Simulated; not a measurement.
## ZnSe: response to strain

Base system: ZnSe in the zinc blende structure (space group F-43m, No. 216; a = 5.633 Å). Axes: x, y, z lie along the cube axes.

Strains are applied to the cell and any free atomic positions relax.

Calculations: PBEsol (PAW, no spin-orbit coupling).

Candidates:
(a) tensor shear ε_xy = +1.14 %
(b) tensor shear ε_xy = +2.00 %
(c) tensor shear ε_xy = +1.43 %
(d) tensor shear ε_xy = +0.86 %
(e) tensor shear ε_xy = +1.71 %

Notes on the quantities. energy relative to the base: free energy F.

Order them by energy relative to the base, lowest first.

(d) tensor shear ε_xy = +0.86 % (+0.8 meV/atom), (a) tensor shear ε_xy = +1.14 % (+1.4 meV/atom), (c) tensor shear ε_xy = +1.43 % (+2.3 meV/atom), (e) tensor shear ε_xy = +1.71 % (+3.2 meV/atom), (b) tensor shear ε_xy = +2.00 % (+4.4 meV/atom)

Stability against distortions was not tested.
